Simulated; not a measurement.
Input:

```
CELL_PARAMETERS angstrom
      3.89196     0.00000     0.00000
      0.00000     3.89196     0.00000
      1.94598    -1.94598     2.71064
ATOMIC_POSITIONS crystal
  Mg 0.00000 0.00000 0.00000
  Se 0.50000 0.50000 0.00000
```

No spin polarisation.

Calculations: PBEsol, no spin-orbit coupling. Settings: 10×10×10 k-points, 0.05 eV Fermi–Dirac smearing.

**Question.** Predict the electron mass and band gap.

**Answer.** 
- Electron mass = 0.47 mₑ along k, 0.24 mₑ across (at M of the tetragonal cell, the rock salt X point along [001])
- Band gap = 1.69 eV

The cells carry an imposed strain or load. Effective masses come from finite differences of ±0.01 Å⁻¹. Along k means along the line from Γ to the band edge. Stability against distortions was not tested. The cell was made from MgSe in the rock salt structure (space group Fm-3m, No. 225) by this change: biaxial strain +1.00 %, plane normal [001], relaxed out of plane.
